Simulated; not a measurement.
Start of a relaxation of (GaP)4/(GaAs)4 wurtzite (11-20) superlattice on GaAs (GaP and GaAs held in this type, which need not be the stable form):

```yaml
crystal:
  lattice:
    - [7.01270, 0.00000, 0.00000]
    - [0.00000, 6.67414, 0.00000]
    - [0.00000, 0.00000, 15.62310]
  atoms:
    - { symbol: Ga, position: [0.00000, 0.00000, 0.00000] }
    - { symbol: P, position: [0.00000, 0.37600, 0.00000] }
    - { symbol: Ga, position: [0.66667, 0.50000, 0.00000] }
    - { symbol: P, position: [0.66667, 0.87600, 0.00000] }
    - { symbol: Ga, position: [0.50000, 0.00000, 0.12037] }
    - { symbol: P, position: [0.50000, 0.37600, 0.12037] }
    - { symbol: Ga, position: [0.16667, 0.50000, 0.12037] }
    - { symbol: P, position: [0.16667, 0.87600, 0.12037] }
    - { symbol: Ga, position: [0.00000, 0.00000, 0.24075] }
    - { symbol: P, position: [0.00000, 0.37600, 0.24075] }
    - { symbol: Ga, position: [0.66667, 0.50000, 0.24075] }
    - { symbol: P, position: [0.66667, 0.87600, 0.24075] }
    - { symbol: Ga, position: [0.50000, 0.00000, 0.36112] }
    - { symbol: P, position: [0.50000, 0.37600, 0.36112] }
    - { symbol: Ga, position: [0.16667, 0.50000, 0.36112] }
    - { symbol: P, position: [0.16667, 0.87600, 0.36112] }
    - { symbol: Ga, position: [0.00000, 0.00000, 0.48612] }
    - { symbol: As, position: [0.00000, 0.37600, 0.48612] }
    - { symbol: Ga, position: [0.66667, 0.50000, 0.48612] }
    - { symbol: As, position: [0.66667, 0.87600, 0.48612] }
    - { symbol: Ga, position: [0.50000, 0.00000, 0.61575] }
    - { symbol: As, position: [0.50000, 0.37600, 0.61575] }
    - { symbol: Ga, position: [0.16667, 0.50000, 0.61575] }
    - { symbol: As, position: [0.16667, 0.87600, 0.61575] }
    - { symbol: Ga, position: [0.00000, 0.00000, 0.74537] }
    - { symbol: As, position: [0.00000, 0.37600, 0.74537] }
    - { symbol: Ga, position: [0.66667, 0.50000, 0.74537] }
    - { symbol: As, position: [0.66667, 0.87600, 0.74537] }
    - { symbol: Ga, position: [0.50000, 0.00000, 0.87500] }
    - { symbol: As, position: [0.50000, 0.37600, 0.87500] }
    - { symbol: Ga, position: [0.16667, 0.50000, 0.87500] }
    - { symbol: As, position: [0.16667, 0.87600, 0.87500] }
```

Level of theory: PBE (plane waves to 420 eV, PAW). No spin–orbit coupling. Its k-point mesh 5×5×2, Fermi–Dirac width 0.01 eV.

Held fixed: cell quantities a, b, angles; free forces relaxed under 0.02 eV/Å.

Q: What does it relax into, and how much energy is released?

A: The energy falls by 0.229 eV, and the end has space group Pca2_1, which the start had and the run cannot lower.

```yaml
crystal:
  lattice:
    - [7.01270, 0.00000, 0.00000]
    - [0.00000, 6.67414, 0.00000]
    - [0.00000, 0.00000, 15.72393]
  atoms:
    - { symbol: Ga, position: [0.99573, 0.00719, 0.00042] }
    - { symbol: P, position: [0.99483, 0.37560, 0.99920] }
    - { symbol: Ga, position: [0.67094, 0.50719, 0.00042] }
    - { symbol: P, position: [0.67184, 0.87560, 0.99920] }
    - { symbol: Ga, position: [0.49875, 0.00584, 0.11962] }
    - { symbol: P, position: [0.49575, 0.37735, 0.12027] }
    - { symbol: Ga, position: [0.16792, 0.50584, 0.11962] }
    - { symbol: P, position: [0.17092, 0.87735, 0.12027] }
    - { symbol: Ga, position: [0.99875, 0.00584, 0.24150] }
    - { symbol: P, position: [0.99575, 0.37735, 0.24085] }
    - { symbol: Ga, position: [0.66792, 0.50584, 0.24150] }
    - { symbol: P, position: [0.67092, 0.87735, 0.24085] }
    - { symbol: Ga, position: [0.49573, 0.00719, 0.36071] }
    - { symbol: P, position: [0.49483, 0.37560, 0.36193] }
    - { symbol: Ga, position: [0.17094, 0.50719, 0.36071] }
    - { symbol: P, position: [0.17184, 0.87560, 0.36193] }
    - { symbol: Ga, position: [0.00580, 0.99613, 0.48529] }
    - { symbol: As, position: [0.99840, 0.37312, 0.48706] }
    - { symbol: Ga, position: [0.66086, 0.49613, 0.48529] }
    - { symbol: As, position: [0.66827, 0.87312, 0.48706] }
    - { symbol: Ga, position: [0.50270, 0.99708, 0.61660] }
    - { symbol: As, position: [0.49822, 0.37169, 0.61550] }
    - { symbol: Ga, position: [0.16396, 0.49708, 0.61660] }
    - { symbol: As, position: [0.16845, 0.87169, 0.61550] }
    - { symbol: Ga, position: [0.00270, 0.99708, 0.74453] }
    - { symbol: As, position: [0.99822, 0.37169, 0.74562] }
    - { symbol: Ga, position: [0.66396, 0.49708, 0.74453] }
    - { symbol: As, position: [0.66845, 0.87169, 0.74562] }
    - { symbol: Ga, position: [0.50580, 0.99613, 0.87584] }
    - { symbol: As, position: [0.49840, 0.37312, 0.87407] }
    - { symbol: Ga, position: [0.16086, 0.49613, 0.87584] }
    - { symbol: As, position: [0.16827, 0.87312, 0.87407] }
```
